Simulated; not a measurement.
The parent structure is CdS in the zinc blende structure (space group F-43m, No. 216).

Levels (PAW, earlier PAW set): PBE (420 eV, no spin-orbit coupling); r2SCAN (500 eV, without spin-orbit coupling); HSE06 (420 eV, no spin-orbit coupling); HSE06+SOC (420 eV, spin-orbit coupling included).

Levels that relaxed their own cell: PBE and r2SCAN.

Measured: band gap 2.48 eV (0 K or low temperature; as listed in arXiv:1206.3780); lattice parameter a 5.832 Å (room temperature; as listed in arXiv:1206.3780).

**Question.** What do the calculations give for these quantities, and how do they miss?

**Answer.** 
| level | band gap | lattice parameter a |
|---|---|---|
| PBE | 1.04 eV | 5.927 Å |
| r2SCAN | 1.54 eV | 5.879 Å |
| HSE06 | 2.10 eV | – |
| HSE06+SOC | 2.08 eV | – |

Computed minus measured — band gap: PBE -1.44 eV, r2SCAN -0.94 eV, HSE06 -0.38 eV, HSE06+SOC -0.40 eV (closest: HSE06 and HSE06+SOC); lattice parameter a: PBE +1.6 %, r2SCAN +0.8 % (closest: r2SCAN). Measured values not marked as corrected hold thermal and zero-point effects that the static-lattice runs lack. A measured gap can be an optical one, lowered by exciton binding. Levels without spin-orbit coupling miss its lowering of the gap, often about a third of the valence-band splitting.

Single points use the geometry relaxed with r2SCAN. Differences between runs with and without spin-orbit coupling are approximate. No phonon test of stability was made.
